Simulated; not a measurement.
Starting structure for S on the 1x1 (111) surface of fcc Ni, ferromagnetic, one in a 2x1 cell, started at the site 'hollow Ni-Ni-Ni over Ni at depth 2.0 Å'.

```yaml
crystal:
  lattice:
    - [4.97715, 0.00000, 0.00000]
    - [-1.24429, 2.15517, 0.00000]
    - [0.00000, 0.00000, 25.50000]
  atoms:
    - { symbol: Ni, position: [0.16667, 0.66667, 0.38155] }
    - { symbol: Ni, position: [0.66667, 0.66667, 0.38155] }
    - { symbol: Ni, position: [0.33333, 0.33333, 0.46024] }
    - { symbol: Ni, position: [0.83333, 0.33333, 0.46024] }
    - { symbol: Ni, position: [0.00000, 0.00000, 0.53976] }
    - { symbol: Ni, position: [0.50000, 0.00000, 0.53976] }
    - { symbol: Ni, position: [0.16667, 0.66667, 0.61845] }
    - { symbol: Ni, position: [0.66667, 0.66667, 0.61845] }
    - { symbol: S, position: [0.50000, 0.00000, 0.69139] }
```

Level of theory: PBE (plane waves to 420 eV, PAW).

Slab: 9 atoms, 6.0 Å thick at the start under the adsorbate (thin: gaps and levels are the slab's own); k 7x14x1, smearing 0.1 eV, dipole-corrected; 4 atoms held, the rest relaxed; symmetry of the start imposed; spin-polarised, no spin-orbit, no U, no dispersion correction. Held atoms (counted from 1): 1, 2, 3, 4.

Q: Which atoms move most when this structure relaxes, how far, and what energy is gained?

A: the energy falls by 0.19 eV. The run ends with a moment of 4.6 μB a cell. At the end it is bonded to 3 Ni. In PBE this state lies 0.03 eV over the lowest of the starts that converged ('hollow Ni-Ni-Ni over Ni at depth 4.0 Å'). Moves over a fifth of the largest (Å, atoms counted from 1):

```csv
atom,Δx,Δy,Δz
S9,-0.09,-0.05,-0.16
Ni8,0.04,0.02,0.10
```

Path of the relaxation:

```
step  E − E_final (eV)  largest force component (eV/Å)
----  ----------------  ------------------------------
1                0.186                           1.316
2                0.102                           1.033
3                0.022                           0.617
4                0.010                           0.178
5                0.000                           0.014
6                0.000                           0.014
```
